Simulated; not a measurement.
A 243-atom cell of Ge on the Si site in alpha quartz, charge −1, off equilibrium (a step of a relaxation). The numbers are results of PBE, PAW (plane waves to 420 eV), not measurements. Γ-point k-points, spin-polarised from a moment of 1 μB. The relaxation began from the geometry relaxed at the charge before, with small random moves. Other starts of this defect can end lower.

```
243
Lattice="15.063 0.000 0.000 -7.532 13.045 0.000 0.000 0.000 16.529" Properties=species:S:1:pos:R:3 pbc="T T T"
Ge    -1.068     2.228     1.786
Si     2.380     0.079     3.653
Si     1.427     2.212    -0.029
O     -1.123     3.144     3.526
O      0.534     1.499     1.103
O      1.472     1.233     4.349
O      0.977     3.829     4.957
O      3.364     0.715     2.521
O      2.918     2.550     0.580
Si    -1.182     2.063     7.353
Si     2.399    -0.011     9.196
Si     1.346     2.352     5.530
O     -1.053     3.216     8.499
O      0.250     1.829     6.623
O      1.447     1.113     9.882
O      0.840     3.654    10.332
O      3.385     0.667     8.095
O      2.790     2.518     6.263
Si    -1.194     2.054    12.867
Si     2.468    -0.003    14.616
Si     1.314     2.261    11.031
O     -1.035     3.230    13.969
O      0.234     1.757    12.139
O      1.583     1.204    15.214
O      0.822     3.613    15.892
O      3.457     0.606    13.468
O      2.753     2.528    11.742
Si    -3.712     6.432     1.852
Si    -0.118     4.359     3.842
Si    -1.196     6.594     0.006
O     -3.563     7.604     2.977
O     -2.293     6.152     1.121
O     -0.965     5.625     4.436
O     -1.733     8.107     4.885
O      0.746     4.963     2.566
O      0.229     6.860     0.738
Si    -3.730     6.437     7.357
Si    -0.111     4.336     9.196
Si    -1.195     6.734     5.579
O     -3.614     7.596     8.498
O     -2.283     6.192     6.668
O     -1.077     5.438     9.899
O     -1.664     7.990    10.295
O      0.819     5.042     8.059
O      0.208     7.034     6.346
Si    -3.722     6.424    12.860
Si    -0.093     4.303    14.741
Si    -1.202     6.607    11.023
O     -3.584     7.593    13.986
O     -2.290     6.155    12.143
O     -1.059     5.435    15.403
O     -1.665     7.980    15.818
O      0.871     5.010    13.620
O      0.230     6.848    11.751
Si    -6.247    10.838     1.837
Si    -2.637     8.739     3.685
Si    -3.713    10.982     0.002
O     -6.104    11.991     2.977
O     -4.812    10.557     1.121
O     -3.610     9.880     4.320
O     -4.226    12.419     4.807
O     -1.661     9.397     2.558
O     -2.280    11.245     0.721
Si    -6.226    10.777     7.333
Si    -2.628     8.691     9.182
Si    -3.736    11.022     5.477
O     -6.083    11.932     8.473
O     -4.797    10.515     6.605
O     -3.566     9.806     9.897
O     -4.218    12.336    10.346
O     -1.706     9.385     8.033
O     -2.297    11.259     6.199
Si    -6.221    10.752    12.856
Si    -2.623     8.686    14.710
Si    -3.715    10.956    11.036
O     -6.058    11.938    13.952
O     -4.790    10.446    12.145
O     -3.580     9.784    15.433
O     -4.156    12.351    15.779
O     -1.682     9.396    13.585
O     -2.281    11.238    11.744
Si     3.877     2.084     1.806
Si     7.435     0.007     3.666
Si     6.385     2.271     0.024
O      3.952     3.260     2.937
O      5.367     1.802     1.203
O      6.483     1.103     4.399
O      5.822     3.636     4.824
O      8.378     0.703     2.539
O      7.848     2.543     0.674
Si     3.857     2.051     7.384
Si     7.412    -0.011     9.157
Si     6.342     2.267     5.527
O      3.968     3.224     8.513
O      5.297     1.782     6.678
O      6.451     1.114     9.832
O      5.899     3.686    10.286
O      8.370     0.673     8.034
O      7.778     2.564     6.226
Si     3.866     2.043    12.829
Si     7.426     0.010    14.688
Si     6.363     2.283    10.962
O      3.998     3.183    13.985
O      5.298     1.827    12.096
O      6.473     1.106    15.415
O      5.868     3.644    15.851
O      8.348     0.718    13.550
O      7.818     2.513    11.637
Si     1.272     6.339     1.878
Si     4.897     4.345     3.686
Si     3.783     6.564     0.025
O      1.431     7.515     3.003
O      2.714     6.082     1.155
O      3.938     5.451     4.393
O      3.340     8.012     4.788
O      5.876     5.055     2.598
O      5.219     6.852     0.732
Si     1.308     6.441     7.387
Si     4.912     4.364     9.184
Si     3.802     6.631     5.504
O      1.496     7.543     8.567
O      2.722     6.175     6.633
O      3.966     5.474     9.906
O      3.372     8.033    10.370
O      5.825     5.054     8.028
O      5.239     6.913     6.209
Si     1.306     6.389    12.885
Si     4.911     4.312    14.717
Si     3.829     6.628    11.051
O      1.409     7.577    13.994
O      2.746     6.143    12.165
O      3.929     5.401    15.420
O      3.309     7.943    15.832
O      5.856     5.037    13.603
O      5.264     6.884    11.767
Si    -1.192    10.777     1.836
Si     2.371     8.670     3.654
Si     1.327    10.977    -0.003
O     -1.056    11.949     2.956
O      0.234    10.503     1.108
O      1.419     9.785     4.362
O      0.846    12.341     4.786
O      3.286     9.363     2.503
O      2.746    11.267     0.727
Si    -1.223    10.765     7.319
Si     2.422     8.697     9.225
Si     1.302    10.950     5.492
O     -1.073    11.920     8.457
O      0.208    10.486     6.605
O      1.426     9.796     9.891
O      0.812    12.345    10.305
O      3.357     9.390     8.088
O      2.725    11.202     6.231
Si    -1.202    10.773    12.869
Si     2.389     8.665    14.701
Si     1.300    10.965    11.016
O     -1.066    11.947    13.985
O      0.231    10.499    12.151
O      1.469     9.804    15.404
O      0.848    12.350    15.799
O      3.338     9.327    13.552
O      2.748    11.203    11.712
Si     8.905     2.069     1.826
Si    12.454     0.024     3.620
Si    11.320     2.212    -0.109
O      9.001     3.237     2.959
O     10.345     1.786     1.142
O     11.489     1.124     4.356
O     10.860     3.667     4.841
O     13.336     0.637     2.432
O     12.849     2.416     0.294
Si     8.861     2.059     7.335
Si    12.448    -0.002     9.182
Si    11.370     2.265     5.498
O      8.996     3.213     8.479
O     10.278     1.768     6.612
O     11.497     1.115     9.885
O     10.887     3.659    10.315
O     13.430     0.671     8.073
O     12.764     2.535     6.282
Si     8.846     2.085    12.824
Si    12.355    -0.010    14.675
Si    11.374     2.277    11.022
O      8.891     3.304    13.899
O     10.304     1.809    12.158
O     11.256     1.031    15.270
O     10.724     3.604    15.795
O     13.336     0.691    13.573
O     12.811     2.546    11.725
Si     6.324     6.423     1.847
Si     9.939     4.346     3.687
Si     8.827     6.640     0.007
O      6.463     7.623     2.938
O      7.749     6.139     1.119
O      8.969     5.459     4.376
O      8.360     8.012     4.779
O     10.887     5.056     2.573
O     10.259     6.895     0.734
Si     6.319     6.433     7.325
Si     9.926     4.338     9.191
Si     8.835     6.632     5.493
O      6.459     7.592     8.457
O      7.752     6.159     6.614
O      8.958     5.430     9.914
O      8.350     7.984    10.299
O     10.853     5.055     8.062
O     10.262     6.907     6.225
Si     6.337     6.419    12.897
Si     9.861     4.363    14.665
Si     8.834     6.613    11.027
O      6.460     7.588    14.023
O      7.770     6.158    12.172
O      8.944     5.513    15.365
O      8.337     8.041    15.870
O     10.854     5.047    13.565
O     10.271     6.902    11.727
Si     3.808    10.772     1.863
Si     7.411     8.729     3.661
Si     6.290    11.010     0.013
O      3.936    11.886     3.036
O      5.243    10.492     1.148
O      6.452     9.820     4.385
O      5.844    12.383     4.801
O      8.355     9.448     2.550
O      7.738    11.275     0.701
Si     3.820    10.767     7.349
Si     7.423     8.692     9.164
Si     6.316    11.003     5.498
O      3.950    11.950     8.462
O      5.251    10.505     6.631
O      6.473     9.808     9.860
O      5.830    12.334    10.329
O      8.379     9.385     8.043
O      7.751    11.256     6.226
Si     3.821    10.706    12.835
Si     7.394     8.720    14.727
Si     6.328    10.947    11.013
O      3.954    11.865    13.952
O      5.255    10.428    12.118
O      6.436     9.841    15.404
O      5.756    12.367    15.831
O      8.350     9.389    13.589
O      7.763    11.216    11.727
```

Q: Which atoms (counted from 1) feel the largest forces, and how much energy is released by the end of this relaxation?

A: 
```tsv
atom	Fx	Fy	Fz	size (eV/Å)
O4	0.08	0.04	-0.16	0.18
O170	-0.03	-0.13	0.05	0.15
O171	0.10	0.04	0.08	0.14
Ge1	-0.12	-0.03	0.04	0.13
O5	-0.07	0.07	0.04	0.11
```
Relaxation lowers the energy by 0.061 eV.
